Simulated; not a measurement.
## Defect calculation: Ti_Si in 4H silicon carbide

These are PBE, PAW (plane waves to 420 eV) values and carry that method's errors. The supercell holds 96 host sites (3×2×1 repeats of the orthohexagonal cell, which is twice the primitive one), with a 2×2×2 shifted k-point sampling for the final energies. Site at the start: the Si(k) site. Charged cells carry a point-charge image correction with potential alignment at far atoms. Dielectric constants: PBE linear response of the host. Host gap at this level: 2.23 eV. These values are not converged in cell size to better than tenths of an eV. Levels are measured in PBE's own, too narrow, gap. Spin–orbit coupling is left out, and no Hubbard U is applied to the open shells. Each state is the lowest found from its start.

Formation energies E_f are given with the Fermi level at the valence-band maximum. Chemical conditions: C-rich (Δμ(Si) = -0.41 eV, Δμ(Ti) = -1.66 eV, bounded by rock-salt TiC; only phases computed here count, gases as isolated molecules at 0 K); Si-rich (Δμ(Si) = 0.00 eV, Δμ(Ti) = -1.70 eV, bounded by TiSi2 (Cmcm); only phases computed here count, gases as isolated molecules at 0 K). Reference phases: Si: silicon, Ti: hcp Ti.

```tsv
charge	moment (μB)	largest move off a lattice site (Å)	image correction with alignment (eV)	E_f, C-rich (eV)	E_f, Si-rich (eV)
+1*	quenched	0.14	–	–	–
0	not spin-polarised	0.13	0.00	2.35	2.79
−1†	1.0	0.15	0.07	–	–
```

* At this level the carrier isn't localised at the defect: at charge +1 holes occupy the valence band. Such a state is shallow or no state of the defect, and this cell gives it no level.

† Not settled in this cell, so no level is given: charge −1: carriers not clearly localised, level within 0.1 eV of a band edge or past it.

Starting moments that weren't kept: charge +1 began with 1 μB and ended with 0.0.

Only the Si(k) site is covered here, with one starting moment per charge; the Si(h) site isn't compared.

Flagged in the runs: a host whose relaxation on this sampling wasn't shown to rest.
